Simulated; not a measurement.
Worked example: self-consistent single point of KNbO3 (Pm-3m, 5 atoms in the cell) in the unnamed code.

Method: PBE0, PAW files made with PBE (plane waves; the unnamed code).

```yaml
crystal:
  lattice:
    - [4.00178, 0.00000, 0.00000]
    - [0.00000, 4.00178, 0.00000]
    - [0.00000, 0.00000, 4.00178]
  atoms:
    - { symbol: K, position: [0.00000, 0.00000, 0.00000] }
    - { symbol: Nb, position: [0.50000, 0.50000, 0.50000] }
    - { symbol: O, position: [0.00000, 0.50000, 0.50000] }
    - { symbol: O, position: [0.50000, 0.00000, 0.50000] }
    - { symbol: O, position: [0.50000, 0.50000, 0.00000] }
```

Reference input (self-consistent single point, DFT, HSE06, plane waves, PAW files made with PBE): basis.ecutwfc = 420 eV; kpoints.mp_grid.grid = 6 6 6; kpoints.mp_grid.shift = 0.5 0.5 0.5; hamiltonian.xc = hse06; hamiltonian.pseudopotentials = {kind: paw} (the program's default PAW files); scf.occupations.method = fermi_dirac; scf.occupations.width = 0.02 eV. This run's input differs from it in these lines:

Unnamed-code input:
```diff
@@ -17,3 +17,3 @@
 hamiltonian:
-  xc: hse06
+  xc: pbe0
   pseudopotentials: { paw: { folder: ./paw }, kind: paw }
```

Log, with long lists cut:

```
   [... inner SCF lines left out ...]
SCF 1 stopped early in 6 iterations: F = -7797.560124 eV  dr2 = 4.47e-6
Functional: x = 0.75 pbe(κ = 0.804, μ = 0.2195149727645171) + 0.25 exact, c = pbe(β = 0.06672455060314922)
Exchange kernel: α = 0.2500, full range, Wigner–Seitz truncation, v(0) = 19758.4207 eV·Å³, q-mesh 6×6×6, nearest image of the exchange supercell L = 24.01 Å, …
SCF 2 stopped early in 7 iterations: F = -7800.030650 eV  dr2 = 2.21e-5
hybrid outer 1: dexx = +3.172e-2 eV, tail = 8.76e-5 eV
Exchange kernel: α = 0.2500, full range, Wigner–Seitz truncation, v(0) = 19758.4207 eV·Å³, q-mesh 6×6×6, nearest image of the exchange supercell L = 24.01 Å, …
SCF 3 converged in 6 iterations: F = -7800.030560 eV  dr2 = 2.90e-9
hybrid outer 2: dexx = +1.858e-6 eV, tail = 3.18e-8 eV, Δε = 5.60e-3 eV (about 1.33e-4 eV left of the loop's levels)
hybrid SCF converged: 2 outer / 13 inner (+6 warm-up), last move |dexx| = 1.86e-6 eV, tail = 3.18e-8 eV
Stability not checked (fock_operator)
Free energy (F): -7800.030560 eV
Frozen-core exchange: fock
Internal energy: -7800.030560 eV  (E = F + TS)
E sigma→0 (E₀):  -7800.030560 eV
Fermi energy:    8.859752 eV
--- Forces (eV/Å), atoms counted from 1 ---
  atom   1  K     -0.00000000     0.00000000    -0.00000000
   [... zero for the other atoms too ...]
--- Stress (GPa, compression-positive) ---
       -3.101892       0.000000       0.000000
       -0.000000      -3.101892       0.000000
        0.000000       0.000000      -3.101892
  P = ⅓ Tr σ = -3.1019 GPa (-31.019 kbar)
  The stress holds the Pulay correction. Without it, at fixed plane waves, as pw.x and ABINIT print it: P = -3.3044 GPa
```

The run converged, with 19 iterations in all over 3 SCF loops. 

The starting cell comes from a database of computed structures (which also holds hypothetical and non-ambient phases and stackings), without a prior relaxation at this level. Its lattice was rescaled by a random factor within 2.5 % of one. With a pressure of about -3 GPa the cell is away from its equilibrium volume at this level. The unnamed code's pressure includes its estimate of the finite-basis (Pulay) stress.

The forces vanish by the symmetry of the cubic cell, which doesn't show that the structure is stable: cubic KNbO3 is the high-temperature phase, and on cooling the crystal distorts into ferroelectric phases. These are the values that this program gave, and no reference.

Cost on one core of a shared machine: roughly 40 s.
